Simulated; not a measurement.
Total energies of slabs of the (0001) face of hcp Os (6.569 Å² a face), relaxed in the 1x1 cell at growing thickness on one mesh; they count from the potentials' own zero. For a series of one composition E(N) = N·e + 2γA once the faces are apart.

Method: PBE (plane waves to 420 eV, PAW).

| slab | atoms N | E (eV) |
|---|---|---|
| 4 atoms | 4 | -45535.714 |
| 6 atoms | 6 | -68304.867 |
| 8 atoms | 8 | ? |
| 10 atoms | 10 | -113843.046 |
| 14 atoms | 14 | -159381.243 |

Q: Fit a straight line y = a·x + b by least squares to the 4 complete rows (x: atoms N; y: E (eV)).

A: the means are x̄ = 8.5000000 and ȳ = -96766.21750; Σ(x − x̄)² = 59.000 and Σ(x − x̄)(y − ȳ) = -671688.525, so a = -11384.55127 and b = ȳ − a·x̄ = 2.4683. The largest residual is 0.0277. The slope is the bulk energy an atom on this mesh, and γ = b/2A = 3.01 J/m² (1 eV/Å² = 16.02 J/m²); the thickest slab against a separate bulk run gives 2.99 J/m².

Q: What does the line predict for the withheld row, 8 atoms, and what did the calculation give?

A: the line gives -91073.942; the calculation gave -91073.936, a miss of 0.006, of the size of the fitted rows' scatter and rounding.
